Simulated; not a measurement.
## C, response to strain

Start from C in the diamond structure (space group Fd-3m, No. 227; a = 3.5716 Å). Axes: x, y, z lie along the cube axes.

Strains are applied to the cell and any free atomic positions relax; under biaxial strain the out-of-plane vector relaxes too.

Levels (PAW, earlier PAW set): PBE (420 eV, spin-orbit coupling left out); r2SCAN (500 eV, without spin-orbit coupling); HSE06 (420 eV, scalar-relativistic without spin-orbit coupling); PBE+SOC (420 eV, noncollinear with spin-orbit coupling); HSE06+SOC (420 eV, spin-orbit coupling included).

Band gaps by level, all at the geometries relaxed with PBE:

| case | PBE | r2SCAN | HSE06 | PBE+SOC | HSE06+SOC |
|---|---|---|---|---|---|
| base | 4.13 eV | 4.34 eV | 5.28 eV | 4.12 eV | 5.28 eV |
| biaxial strain +1.00 %, plane normal [001], relaxed out of plane | 3.78 eV | 3.97 eV | 4.91 eV | 3.78 eV | 4.91 eV |
| biaxial strain +2.33 %, plane normal [110], relaxed out of plane | 3.86 eV | 4.06 eV | 5.00 eV | 3.86 eV | 5.00 eV |
| uniaxial strain ε_xx = −2.24 % | 3.59 eV | 3.78 eV | 4.72 eV | 3.59 eV | 4.72 eV |
| uniaxial strain ε_yy = −5.05 % | 2.89 eV | 3.04 eV | 4.00 eV | 2.89 eV | 4.00 eV |

A biaxial case was relaxed in a doubled cell and then solved in the primitive one. Single points use the geometry relaxed with PBE. HSE06 was sampled on its mesh, a few special points and the semilocal edge points, so its gap is an upper bound. Differences between runs with and without spin-orbit coupling are approximate. Stability against distortions was not tested.
